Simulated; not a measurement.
Take AlN in the rock salt structure (space group Fm-3m, No. 225; a = 4.045 Å; a model cell, its experimental status unchecked) as the base. Axes: x, y, z lie along the cube axes.

One thing is altered: compressive biaxial strain of 0.95 % in the plane normal to [001], as in epitaxy on a mismatched substrate; the out-of-plane cell vector and the atoms relax.

Levels (PAW): PBEsol (420 eV, no spin-orbit coupling); r2SCAN (500 eV, no spin-orbit coupling).

The geometry is relaxed with PBEsol.

- PBEsol smallest direct gap: 5.72 eV
- PBEsol band gap: 4.53 eV
- PBEsol electron mass: 0.58 mₑ along k, 0.34 mₑ across (at X)
- PBEsol hole mass: 0.32 mₑ out of plane, 0.91 mₑ in plane (at Γ)

Task: Predict the smallest direct gap, band gap, electron mass and hole mass from r2SCAN.

Result: The smallest direct gap goes up by 0.82 eV to 6.54 eV; the band gap grows by 0.924 eV (4.53 eV → 5.46 eV); the electron mass changes from 0.58 mₑ along k, 0.34 mₑ across (at X) to 0.56 mₑ along k, 0.34 mₑ across (at X); the hole mass becomes 0.32 mₑ out of plane, 0.90 mₑ in plane (at Γ) (PBEsol: 0.32 mₑ out of plane, 0.91 mₑ in plane (at Γ)).

Single points use the geometry relaxed with PBEsol. Masses are band curvatures over ±0.01 Å⁻¹ around the edge. Along k means along the line from Γ to the band edge. No phonon test of stability was made. The base started in Pnma and relaxed to Fm-3m at this level. This is not the structure that AlN has at room temperature and ambient pressure.
